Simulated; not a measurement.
One system, several functionals: SiC (wurtzite, 2H), prismatic {11-20} plane, cut in the gap of 1.55 Å between CCSiSi and CCSiSi layers, slip along <1-100>

Plane waves (420 eV; r2SCAN 500 eV), PAW. Every level runs on PBE's geometry and lattice, references too; where a level's own lattice differs, its energies carry a bias. One fault in a tilted cell, atoms relaxed along the normal alone, height held. The relaxation kept the symmetry of its start, so a lower minimum of less symmetry isn't excluded. Γ-centred 5×5×2 mesh, Fermi-Dirac smearing of 0.05 eV. No spin-orbit coupling.

| level | highest fault energy of the shifts 1/6, 1/3, 1/2 and 2/3 (J/m²) | pressure of the bulk reference at PBE's lattice (GPa) | cost of a single point against PBEsol's (rough) |
|---|---|---|---|
| LDA | 5.62 | -7.5 | 1.0 |
| PBEsol | 5.66 | -3.4 | 1 |
| PBE | 5.75 | 0.0 | like PBEsol |
| r2SCAN | 6.11 | -3.5 | 2 |
